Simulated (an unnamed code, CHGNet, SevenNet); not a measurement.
# InSe (P6₃/mmc, No. 194, 8 atoms in the cell; start mp-20485): properties by level of theory

```
level (code)         equilibrium lattice constant a (Å)  lattice parameter c (Å)
-------------------  ----------------------------------  -----------------------
CHGNet 0.3.0                                          …                   17.510
CHGNet-r²SCAN                                     4.146                        …
SevenNet-0                                        4.089                   17.682
LDA (unnamed code)                                      3.967                        …
PBE (unnamed code)                                      4.088                        …
PBE-D3(BJ) (unnamed code)                                   …                   16.761
```

Q: Complete the blanks.

A: 
- CHGNet 0.3.0, equilibrium lattice constant a (Å): 4.112
- CHGNet-r²SCAN, lattice parameter c (Å): 16.820
- LDA (unnamed code), lattice parameter c (Å): 16.457
- PBE (unnamed code), lattice parameter c (Å): 18.522
- PBE-D3(BJ) (unnamed code), equilibrium lattice constant a (Å): 4.032

Caveats: the relaxation could not lower the start's symmetry, so the cell can be a saddle point above a distorted one (CHGNet 0.3.0, CHGNet-r²SCAN, SevenNet-0, LDA, PBE, PBE-D3(BJ)). The unnamed code's density-functional and Hartree–Fock values are scalar-relativistic unless marked +SOC, with PAW data made under PBE.

Static lattice: no zero-point or thermal effects.

A start named mp-… is a Materials Project structure, which need not be a measured phase.
